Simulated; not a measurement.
System: LaCl₃ (P6₃/m, No. 176; cell taken from a computed entry). Method: r²SCAN+rVV10 (plane waves, PAW).

Run with plane-wave cutoff 500 eV, 6×6×10 k mesh (along the axes of the cell as run), Fermi–Dirac smearing 0.05 eV, scalar-relativistic PAW data made under PBE.

Cell (relaxed at this level):

```cif
data_Cl6La2
_chemical_formula_sum 'La2 Cl6'
_space_group_name_H-M_alt 'P 1'
_space_group_IT_number 1
_cell_length_a 7.46201
_cell_length_b 7.46201
_cell_length_c 4.36918
_cell_angle_alpha 90.000
_cell_angle_beta 90.000
_cell_angle_gamma 120.000
loop_
_space_group_symop_operation_xyz
  'x, y, z'
loop_
_atom_site_label
_atom_site_type_symbol
_atom_site_fract_x
_atom_site_fract_y
_atom_site_fract_z
_atom_site_occupancy
La1 La 0.66667 0.33333 0.75000 1
La2 La 0.33333 0.66667 0.25000 1
Cl1 Cl 0.61385 0.69968 0.75000 1
Cl2 Cl 0.38615 0.30032 0.25000 1
Cl3 Cl 0.91418 0.61385 0.25000 1
Cl4 Cl 0.08582 0.38615 0.75000 1
Cl5 Cl 0.30032 0.91418 0.75000 1
Cl6 Cl 0.69968 0.08582 0.25000 1
```

**Question.** What does this level give for the band gap?

**Answer.** 
* **band gap**: 4.43 eV (on the SCF k mesh)

Note: the relaxation could not lower the start's symmetry, so the cell can be a saddle point above a distorted one.

Spin–orbit coupling is not included.

Static lattice: no zero-point or thermal effects.

Cost on a shared machine: very roughly 4 core-minutes.
